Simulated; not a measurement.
# CdS (model structure, started from the MnP type, relaxed to P6₃/mmc, No. 194; a and c are those of the hexagonal cell with 4 atoms): properties by level of theory

```
level (code)         lattice parameter a (Å)  lattice parameter c (Å)  formation enthalpy (eV/atom)
-------------------  -----------------------  -----------------------  ----------------------------
PBE                               …                    6.479                             …
PBEsol                            …                    6.365                        -0.508
PBE-D3(BJ)                        …                    6.412                             …
```

Complete the blanks.


- PBE, lattice parameter a (Å): 3.877
- PBE, formation enthalpy (eV/atom): -0.482
- PBEsol, lattice parameter a (Å): 3.808
- PBE-D3(BJ), lattice parameter a (Å): 3.818
- PBE-D3(BJ), formation enthalpy (eV/atom): -0.542

The program's density-functional and Hartree–Fock values are scalar-relativistic unless marked +SOC, with PAW data made under PBE.

The computed numbers hold no vibrational or temperature effects.

A model structure was made by putting elements into a prototype or built by hand; it is no filed structure, need not be a known phase, and can be a saddle point held by its symmetry.
